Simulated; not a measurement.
The starting structures come from a database of crystals and need not be the phases stable at ambient conditions.

 Where the default PAW files enter, the runs use the earlier of the program's two default sets.

Crystal: SrBrF (P4/nmm, not sure to be the ambient phase, 6 atoms a cell, 21.9 Å³ an atom); both levels run on this one cell.

Complex bands along the normal of (001) by the program (plane waves, PAW, no spin-orbit coupling). r2SCAN gives a gap of 5.83 eV and a slowest mid-gap decay of 0.387 1/Å.

Question: What does PBE give on the same cell, and what does that do to the current through 2 nm?

Answer: Gap 5.17 eV, κ = 0.356 1/Å. The mid-gap transmission through 2 nm changes by exp(2 × 20 × (0.387 − 0.356)) = a factor of 3.5 against r2SCAN.

The program is an electronic-structure code.
